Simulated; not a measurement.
System: interstitial Rb in RbCl (Fm-3m) (charge state +1). Computed with PBE, PAW (plane waves to 420 eV).

64-site cell at the relaxed PBE lattice, the Γ point alone, smearing 0.01 eV, spin-restricted, no finite-size correction. Static, classical nuclei. The charge state is imposed; whether it is stable for some Fermi level was not computed. Sites that were not tried may lie lower.

Barriers: single points on a 2×2×2 k-point mesh shifted by half a step at the bands' geometries.

Relaxed starting cell (atoms counted from 1):

```
CELL_PARAMETERS angstrom
     13.39292     0.00000     0.00000
      0.00000    13.39292     0.00000
      0.00000     0.00000    13.39292
ATOMIC_POSITIONS crystal
  Rb 0.00005 0.00014 0.00010
  Rb 0.99648 0.99647 0.50056
  Rb 0.99654 0.50059 0.99657
  Rb 0.99839 0.50130 0.50144
  Rb 0.50048 0.99657 0.99653
  Rb 0.50134 0.99832 0.50146
  Rb 0.50143 0.50149 0.99848
  Rb 0.52366 0.52366 0.52390
  Cl 0.25101 0.00111 0.00106
  Cl 0.24940 0.99566 0.50109
  Cl 0.24946 0.50114 0.99581
  Cl 0.24638 0.50413 0.50428
  Cl 0.74947 0.00115 0.00115
  Cl 0.74950 0.00103 0.49962
  Cl 0.74959 0.49960 0.00121
  Cl 0.75492 0.50109 0.50128
  Rb 0.99841 0.24929 0.24932
  Rb 0.99650 0.24998 0.75416
  Rb 0.99649 0.75415 0.24999
  Rb 0.00002 0.75042 0.75039
  Rb 0.52345 0.22703 0.22712
  Rb 0.50133 0.24916 0.75241
  Rb 0.50137 0.75235 0.24917
  Rb 0.50040 0.75413 0.75413
  Cl 0.24660 0.24656 0.24663
  Cl 0.24941 0.24938 0.75487
  Cl 0.24941 0.75487 0.24937
  Cl 0.25096 0.74948 0.74945
  Cl 0.75483 0.24956 0.24965
  Cl 0.74949 0.25107 0.74973
  Cl 0.74953 0.74965 0.25109
  Cl 0.74939 0.74950 0.74954
  Rb 0.24916 0.99841 0.24919
  Rb 0.24994 0.99647 0.75404
  Rb 0.22718 0.52338 0.22726
  Rb 0.24914 0.50131 0.75229
  Rb 0.75407 0.99661 0.25014
  Rb 0.75036 0.00011 0.75057
  Rb 0.75228 0.50148 0.24934
  Rb 0.75411 0.50051 0.75428
  Cl 0.00103 0.00116 0.25106
  Cl 0.00090 0.00099 0.74956
  Cl 0.99575 0.50119 0.24950
  Cl 0.00103 0.49947 0.74960
  Cl 0.50108 0.99574 0.24952
  Cl 0.49941 0.00105 0.74958
  Cl 0.50439 0.50454 0.24628
  Cl 0.50108 0.50112 0.75511
  Rb 0.24922 0.24924 0.99846
  Rb 0.22721 0.22714 0.52335
  Rb 0.25000 0.75408 0.99646
  Rb 0.24916 0.75215 0.50128
  Rb 0.75413 0.25015 0.99669
  Rb 0.75228 0.24914 0.50159
  Rb 0.75044 0.75055 0.00015
  Rb 0.75409 0.75410 0.50055
  Cl 0.00111 0.25109 0.00119
  Cl 0.99575 0.24938 0.50121
  Cl 0.00099 0.74960 0.00095
  Cl 0.00103 0.74947 0.49948
  Cl 0.50113 0.24953 0.99583
  Cl 0.50434 0.24619 0.50452
  Cl 0.49949 0.74964 0.00103
  Cl 0.50109 0.75489 0.50113
  Rb 0.37586 0.37549 0.37548
```
Cell charge +1.

End state 1 differs by these moves (Å; atoms that move under 0.08 Å are left out):

| atom | element | Δx | Δy | Δz |
|---|---|---|---|---|
| 3 | Rb | 0.00 | 0.00 | 0.10 |
| 5 | Rb | 0.00 | 0.00 | 0.10 |
| 8 | Rb | 0.00 | 0.00 | -0.63 |
| 11 | Cl | 0.00 | 0.00 | 0.12 |
| 12 | Cl | 0.00 | 0.00 | -0.11 |
| 21 | Rb | -0.30 | 0.30 | 0.28 |
| 22 | Rb | 0.30 | -0.29 | 0.28 |
| 35 | Rb | 0.29 | -0.29 | 0.28 |
| 36 | Rb | -0.29 | 0.30 | 0.28 |
| 50 | Rb | -0.01 | 0.00 | -0.62 |
| 51 | Rb | 0.00 | 0.00 | 0.10 |
| 53 | Rb | 0.00 | 0.00 | 0.10 |
| 61 | Cl | 0.00 | 0.00 | 0.12 |
| 62 | Cl | 0.00 | 0.00 | -0.11 |
| 65 | Rb | -0.01 | 0.00 | 3.34 |

Q: Estimate the forward and backward barriers to end state 1 that PBE, PAW returns for this input.

A: forward 0.50 eV, backward 0.50 eV; at the saddle point atom 65 has neighbours 2 Cl at 2.91; 2 Rb at 3.25 Å. The check of the saddle point's order was inconclusive, and it lies on a symmetry element of the cell, where a band can be held.
